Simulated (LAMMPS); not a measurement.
Symmetric tilt boundaries about [1-10] in SiC (zinc blende) at 0 K, each the lowest of many starting structures.

Computed with classical force field (static), pair style tersoff, file SiCGe.tersoff (SiCGe.tersoff-Si(D)-C); code LAMMPS.

| rotation (°) | energy | Σ | excess volume | plane |
|---|---|---|---|---|
| 38.9 | 3.20 J/m² | 9 | 0.89 Å | (114) |
| 70.5 | 2.38 J/m² | 3 | 0.13 Å | (112) |
| 109 | 0.00 J/m² | 3 | 0.00 Å | (111) |

The (111) twin keeps every atom's nearest neighbours as in the crystal. This potential reaches no further, so it gives the twin no energy; that zero is a limit of the model, not a property of SiC.

Caution: for some boundaries under three starts reached the lowest energy, so a lower structure may have been missed.

Caution: in zinc blende a boundary also has a polarity, which the axes of the two grains fix.
